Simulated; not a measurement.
Base system: SrTiO3 in the cubic perovskite structure (space group Pm-3m, No. 221; a = 3.8914 Å). Axes: x, y, z lie along the cube axes.

Computed with PBEsol/PAW, no SOC, earlier PAW set.

A first run, uniaxial strain ε_xx = −1.09 %, gives secant values C11 ≈ 370 GPa and C12 ≈ 110 GPa from its stress. A second run applies biaxial strain +1.40 %, plane normal [001], relaxed out of plane.

Problem. What does linear elasticity predict for −ε⊥/ε∥ in the second run, and what does the run give?

Solution. Linear elasticity: 2 C12/C11 = 0.59. The run gives 0.56; the difference is within what the rounding of C11 and C12 allows, so it is no evidence of nonlinear elasticity.

Whether these cells are dynamically stable was not tested. All final runs are without spin polarisation. Many cubic perovskites are stable only at high temperature; tilts and polar distortions were not tested.
